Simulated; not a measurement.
Step 3 of the relaxation of Se on the Cd site in zinc-blende CdSe, charge 0: positions (Å) and forces (eV/Å). The numbers are results of PBE, PAW (plane waves to 420 eV), not measurements. 2×2×2 shifted k-points, no spin polarisation. The relaxation began from host sites, with small random moves. Other starts of this defect can end lower.

```
64
Lattice="12.3920 0.0000 0.0000 0.0000 0.0000 -12.3920 0.0000 12.3920 0.0000" Properties=species:S:1:pos:R:3:forces:R:3 pbc="T T T"
Se    -0.3250     0.2888     0.1166   -0.7657    0.8030    1.1770
Cd     0.0449     3.1343    -3.1475    0.1416   -0.0194   -0.0846
Cd     3.1501     3.1289    -0.0282   -0.0063   -0.0820    0.0385
Cd     3.1051    -0.0285    -3.0905   -0.1489   -0.2274    0.1082
Se     1.5532     4.6351    -1.5478   -0.0033    0.0895    0.0069
Se     1.5666     1.5466    -4.6464   -0.0098   -0.0176   -0.0633
Se     4.6491     1.5449    -1.5641    0.0728    0.0157    0.0341
Se     4.6466     4.6414    -4.6498    0.0394    0.0302   -0.0007
Cd     0.0063     6.2029    -0.0021   -0.0173    0.0037   -0.0021
Cd     0.0115     9.2629    -3.1213    0.2717    0.2500    0.2867
Cd     3.1204     9.2675    -0.0116   -0.2198    0.2022   -0.2646
Cd     3.0998     6.2027    -3.1038   -0.0165   -0.0228   -0.0043
Se     1.6295    10.7693    -1.6140    0.1647   -0.3646   -0.1420
Se     1.5506     7.7323    -4.6528    0.0153   -0.1654   -0.1897
Se     4.6496     7.7256    -1.5625    0.2062   -0.1396    0.0606
Se     4.6516    10.8324    -4.6491    0.1578    0.0224   -0.1573
Cd     0.0051    -0.0045    -6.1940   -0.0073    0.0571    0.0439
Cd     0.0013     3.1131    -9.2813   -0.0972   -0.0493   -0.0199
Cd     3.1006     3.1046    -6.1962   -0.0357   -0.0155    0.0167
Cd     3.1466    -0.0273    -9.2639    0.0044   -0.0581   -0.0117
Se     1.5547     4.6352    -7.7582    0.0282    0.1003    0.0979
Se     1.6409     1.6202   -10.7588   -0.1458   -0.2443   -0.5034
Se     4.6610     1.5574    -7.7291    0.0167   -0.0176   -0.0241
Se     4.6689     4.6546   -10.8341   -0.0091   -0.0076   -0.0027
Cd     0.0074     6.1910    -6.1974    0.0493   -0.0205    0.0102
Cd     0.0355     9.2389    -9.2530    0.0969    0.0096   -0.0585
Cd     3.1043     9.2829    -6.1924   -0.0129    0.0327    0.0394
Cd     3.1083     6.1975    -9.2936   -0.0141   -0.0368    0.0212
Se     1.5467    10.8418    -7.7392    0.0587   -0.0222   -0.0050
Se     1.5621     7.7248   -10.8322    0.0065    0.0155   -0.0445
Se     4.6498     7.7456    -7.7529    0.0162   -0.0197    0.0295
Se     4.6526    10.8319   -10.8436    0.0521   -0.0045    0.0122
Cd     6.1901     0.0010    -0.0003   -0.0276    0.0169    0.0078
Cd     6.1898     3.0916    -3.0991    0.0015    0.0087    0.0006
Cd     9.2687     3.1248     0.0360    0.0099    0.0248    0.0458
Cd     9.2542    -0.0564    -3.1517    0.0577   -0.0791   -0.0037
Se     7.7597     4.6255    -1.5603   -0.1008    0.0845    0.0267
Se     7.7582     1.5506    -4.6428   -0.0524    0.0349   -0.0554
Se    10.7874     1.6277    -1.6167    0.0882   -0.3261    0.1122
Se    10.8284     4.6376    -4.6399    0.0533    0.0463   -0.0814
Cd     6.1975     6.1918    -0.0048    0.0536    0.0373   -0.0898
Cd     6.1894     9.2817    -3.1012   -0.0363    0.0407    0.0194
Cd     9.2713     9.2463    -0.0258    0.0795    0.0423   -0.0307
Cd     9.2892     6.1873    -3.1005   -0.0245    0.0568    0.0341
Se     7.7481    10.8370    -1.5382   -0.0363    0.0023   -0.0415
Se     7.7463     7.7465    -4.6453    0.0153   -0.0631   -0.0298
Se    10.8358     7.7324    -1.5554    0.0394   -0.0482   -0.0468
Se    10.8520    10.8277    -4.6556   -0.0313   -0.0099   -0.0291
Cd     6.1985    -0.0091    -6.1885    0.0174   -0.0941    0.0129
Cd     6.1964     3.0992    -9.2890    0.0422   -0.0762   -0.0546
Cd     9.2947     3.1038    -6.2008    0.0230   -0.0782   -0.0627
Cd     9.2945     0.0079    -9.2824    0.0008    0.0085   -0.0061
Se     7.7403     4.6428    -7.7496    0.0427    0.0324    0.0372
Se     7.7639     1.5378   -10.8480   -0.1181    0.0167    0.0576
Se    10.8523     1.5403    -7.7553   -0.0193    0.0702    0.0813
Se    10.8529     4.6418   -10.8439   -0.0098    0.0542    0.0232
Cd     6.1925     6.1989    -6.1992   -0.0004    0.0017    0.0281
Cd     6.1932     9.2948    -9.2941    0.0279    0.0304    0.0010
Cd     9.2911     9.2863    -6.1985   -0.0086    0.0404    0.0391
Cd     9.2905     6.1912    -9.2959    0.0132   -0.0124   -0.0342
Se     7.7607    10.8325    -7.7509   -0.0735    0.0405    0.0295
Se     7.7529     7.7533   -10.8416   -0.0948   -0.1326    0.0419
Se    10.8335     7.7403    -7.7413   -0.0056   -0.0849    0.0197
Se    10.7971    10.7591   -10.7807    0.1809    0.2180   -0.4551
```

The cell's energy here lies 0.52 eV above the relaxed end, reached after 9 steps.
